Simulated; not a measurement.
We look at the energy of one form of MgTe over another. The value is E(A) − E(B), in meV per atom.

A: MgTe (P6₃/mmc), 4 atoms in the cell; this is a structure built by hand that this text hasn't matched to a measured one, k-point mesh 12×12×6 on the run's own vectors.
```yaml
crystal:
  lattice:
    - [4.90252, 0.00000, 0.00000]
    - [-2.45126, 4.24570, 0.00000]
    - [0.00000, 0.00000, 6.22448]
  atoms:
    - { symbol: Mg, position: [0.33333, 0.66667, 0.25000] }
    - { symbol: Te, position: [0.33333, 0.66667, 0.75000] }
    - { symbol: Mg, position: [0.66667, 0.33333, 0.75000] }
    - { symbol: Te, position: [0.66667, 0.33333, 0.25000] }
```

B: MgTe (wurtzite, P6₃mc), 4 atoms in the cell, k-point mesh 12×12×6 on the run's own vectors.
```xyz
4
Lattice="4.6094 0.0000 0.0000 -2.3047 3.9919 0.0000 0.0000 0.0000 7.4980" Properties=species:S:1:pos:R:3 pbc="T T T"
Mg     0.0000     2.6612     7.4736
Mg     2.3047     1.3306     3.7246
Te     0.0000     2.6612     2.7987
Te     2.3047     1.3306     6.5477
```

Plane-wave PAW calculations with the program, its default PAW set, cutoff 420 eV. The structures are at rest with PBE; other levels are single points on them. HSE06 runs on coarser k-point meshes, mended by the PBE difference between the two meshes. Neutral cells; Fermi-Dirac smearing of at most 0.05 eV in the solids, energies taken to zero width. The lattices are those relaxed with PBE, so at other levels the solids can be strained, which adds to the spread. A dispersion term (D3(BJ), or D4 for r2SCAN) was computed beside these levels and is taken off wherever the name lacks it. Nuclei at rest; no vibrational terms. Spin-orbit coupling is left out. No phonons were computed, so the higher form may be unstable once its symmetry is let go.

Question: What is the computed value (HSE06)?

Answer: 88 meV/atom for A less B, so MgTe (wurtzite, P6₃mc) (B) lies lower.

Question: What do the other levels give, and how wide is the spread?

Answer: 
| Method | value (meV/atom) | less HSE06 |
|---|---|---|
| PBE | 81 | -7 |

The levels shown span 7 meV/atom, from PBE (81) to HSE06 (88).
